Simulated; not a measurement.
Levels about the gap of amorphous Si$_{30}$N$_{41}$Gd (72 atoms in a cell of 819 Å³, 3.19 g/cm³; zone centre alone, so wide bands show as single levels with stretches between that a denser mesh fills), at the geometry that PBE relaxed, where it gives -0.7 GPa on a denser mesh. The participation number counts the atoms over which a state spreads; weights are charges in smoothed Voronoi cells. The levels come from a single point, so bond lengths are those of that geometry. Method of the levels: PBE, scalar-relativistic without spin-orbit coupling. Sampling: the zone centre alone; Fermi-Dirac width 0.01 eV; collinear spin, started from moments on atoms; no Hubbard U, moments started parallel, and no other order was tried (at the end a net moment of 7.0 μB). In the spin-polarised cell the level spacing at the Fermi energy can part levels of unlike spin. At PBE the levels at both edges of the gap are localised: the filled ones are N states at the band tail, the empty ones the spin-down 4f shell of Gd, which PBE without a U tends to place too low, so the gap to them is no band gap of the nitride host. The nearest spread-out levels lie 2.3 eV apart at the zone centre.

Preparation: random packing, a CHGNet melt and quench, and a DFT relaxation. N atoms were pushed apart under 1.9 Å during the dynamics, to hinder bonds among them. The hot cell started wider than the set density and was brought back towards it in steps. It is the lowest in DFT energy of 2 quenches. It is a model cell: composition and starting density were chosen by hand, and all elements were melted together. No dispersion term was used. Its density started from a set value of 3.19 and ended at 3.19 g/cm³. The simulated quench (nominally 450 K/ps over its main leg) is rapid and tends to freeze in more defects than a deposited or slowly cooled glass has. One small periodic cell is one sample of the glass; other quenches scatter about these values. The volume was held where the preparation left it, at a PBE pressure of -0.7 GPa (tension). Stress components on the final sampling reach 5.5 GPa.

```csv
"E - E(highest filled), eV",filling,spin,participation number,largest on,weight Gd,weight N,weight Si
-0.48,filled,up,13.3,"N, 3 neighbours",0.00,0.89,0.10
-0.41,filled,dn,15.1,"N, 3 neighbours",0.02,0.87,0.11
-0.40,filled,up,12.9,"N, 3 neighbours",0.01,0.88,0.11
-0.30,filled,dn,8.1,"N, 3 neighbours",0.03,0.87,0.10
-0.28,filled,up,8.7,"N, 3 neighbours",0.01,0.89,0.10
0.00,filled,dn,7.3,"N, 3 neighbours",0.01,0.89,0.10
0.00,filled,up,7.3,"N, 3 neighbours",0.00,0.89,0.11
0.64,empty,dn,1.0,"Gd, 4 neighbours",0.98,0.02,0.00
0.66,empty,dn,1.0,"Gd, 4 neighbours",0.98,0.02,0.00
0.68,empty,dn,1.0,"Gd, 4 neighbours",0.98,0.02,0.00
0.74,empty,dn,1.0,"Gd, 4 neighbours",0.98,0.02,0.00
0.78,empty,dn,1.1,"Gd, 4 neighbours",0.98,0.02,0.00
0.99,empty,dn,1.1,"Gd, 4 neighbours",0.94,0.05,0.01
0.99,empty,dn,1.1,"Gd, 4 neighbours",0.94,0.05,0.01
```

Most localised among these are the empty 4f levels, on the Gd atom, which has 4 neighbours (N 2.22 Å, N 2.35 Å, N 2.62 Å, N 2.64 Å).
